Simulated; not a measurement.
```yaml
crystal:
  lattice:
    - [4.42579, 0.00000, 0.00000]
    - [-2.21289, 3.83285, 0.00000]
    - [0.00000, 0.00000, 54.26546]
  atoms:
    - { symbol: Hg, position: [0.00000, 0.00000, 0.99997] }
    - { symbol: Se, position: [0.00000, 0.00000, 0.05008] }
    - { symbol: Hg, position: [0.66667, 0.33333, 0.06671] }
    - { symbol: Se, position: [0.66667, 0.33333, 0.11667] }
    - { symbol: Hg, position: [0.33333, 0.66667, 0.13330] }
    - { symbol: Se, position: [0.33333, 0.66667, 0.18328] }
    - { symbol: Hg, position: [0.00000, 0.00000, 0.19995] }
    - { symbol: Se, position: [0.00000, 0.00000, 0.25005] }
    - { symbol: Hg, position: [0.33333, 0.66667, 0.26668] }
    - { symbol: Se, position: [0.33333, 0.66667, 0.31663] }
    - { symbol: Hg, position: [0.66667, 0.33333, 0.33331] }
    - { symbol: Se, position: [0.66667, 0.33333, 0.38341] }
    - { symbol: Hg, position: [0.33333, 0.66667, 0.40005] }
    - { symbol: Se, position: [0.33333, 0.66667, 0.45000] }
    - { symbol: Hg, position: [0.00000, 0.00000, 0.46664] }
    - { symbol: Se, position: [0.00000, 0.00000, 0.51661] }
    - { symbol: Hg, position: [0.66667, 0.33333, 0.53328] }
    - { symbol: Se, position: [0.66667, 0.33333, 0.58339] }
    - { symbol: Hg, position: [0.00000, 0.00000, 0.60002] }
    - { symbol: Se, position: [0.00000, 0.00000, 0.64997] }
    - { symbol: Hg, position: [0.33333, 0.66667, 0.66664] }
    - { symbol: Se, position: [0.33333, 0.66667, 0.71675] }
    - { symbol: Hg, position: [0.00000, 0.00000, 0.73338] }
    - { symbol: Se, position: [0.00000, 0.00000, 0.78334] }
    - { symbol: Hg, position: [0.66667, 0.33333, 0.79997] }
    - { symbol: Se, position: [0.66667, 0.33333, 0.84994] }
    - { symbol: Hg, position: [0.33333, 0.66667, 0.86661] }
    - { symbol: Se, position: [0.33333, 0.66667, 0.91672] }
    - { symbol: Hg, position: [0.66667, 0.33333, 0.93335] }
    - { symbol: Se, position: [0.66667, 0.33333, 0.98330] }
```

All values below come from PBE (plane waves to 420 eV, PAW). No spin–orbit coupling; with elements this heavy it can move edges by tenths of an eV. Its k-point mesh 12×12×1, Fermi–Dirac width 0.01 eV.

Which polytype is this, and how does it compare with the cubic form?

HgSe 15R (hcchc), stacking ACBABCBACABACBC, hexagonality 40 %, space group R3m (a stacking that need not occur in nature); +2.4 meV/atom against 3C, layer spacing over a = 0.8174 (ideal 0.8165).
